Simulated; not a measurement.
Results of r²SCAN-D4 (plane waves, PAW) for WCl6 (R-3, No. 148).

Settings: plane-wave cutoff 500 eV, 8×8×8 k mesh, gaussian smearing 0.02 eV, no spin polarisation, scalar-relativistic PAW data made under PBE.

Computed at the level's own relaxed cell.

**Question.** Give the computed equilibrium volume per atom, lattice parameter a, c axis length and band gap.

**Answer.** 
- equilibrium volume per atom: 26.00 Å³/atom
- lattice parameter a: 6.126 Å
- c axis length: 16.800 Å
- band gap: 1.89 eV (on the SCF k mesh)

Spin–orbit coupling is not included.

Computed values are for the static lattice.

It cost about 4 core-minutes (a rough figure) of CPU time.
